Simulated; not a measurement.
MgSe under a change: uniaxial strain ε_zz = −4.03 %

Start from MgSe in the rock salt structure (space group Fm-3m, No. 225; a = 5.472 Å). Axes: x, y, z lie along the cube axes.

One thing is altered: the cell is compressed by 4.03 % along z with no lateral relaxation, atoms relaxed at fixed cell.

All numbers come from r2SCAN, spin-orbit coupling left out. k-mesh 10×10×10 (Γ-centred); smearing 0.05 eV (Fermi–Dirac).

The space group becomes I4/mmm (No. 139) (base: Fm-3m (No. 225)) and the shortest interatomic distance shrinks by 0.110 Å to 2.626 Å. The energy goes up by 15 meV/atom and the pressure (mean of the normal stresses, compression positive) goes from zero to 32.2 kbar. The band gap decreases by 0.12 eV (2.48 eV → 2.36 eV) and the gap character comes out as indirect, Γ → M. The smallest direct gap increases by 0.23 eV to 3.67 eV and the electron mass changes from 0.48 mₑ along k, 0.25 mₑ across (at X) to 0.45 mₑ along k, 0.27 mₑ across (at X). The valence-band top at Γ (three highest levels, from the VBM) goes from 0.00, 0.00, 0.00 eV to 0.00, 0.00, -0.22 eV and the stress (xx, yy, zz, yz, xz, xy; compression positive) is (1.63, 1.63, 6.40, 0.00, 0.00, 0.00) GPa.

Final structure:

```xyz
2
Lattice="0.0000 2.7361 2.6258 2.7361 0.0000 2.6258 2.7361 2.7361 0.0000" Properties=species:S:1:pos:R:3 pbc="T T T"
Se     0.0000     0.0000     0.0000
Mg     2.7361     2.7361     2.6258
```

Cost of the whole job for the changed cell (relaxation, final SCF and bands): roughly 30 core-seconds.

Masses are band curvatures over ±0.01 Å⁻¹ around the edge. Along k means along the line from Γ to the band edge. Whether these cells are dynamically stable was not tested. Labels are those of the standard path for the cell's own space group.
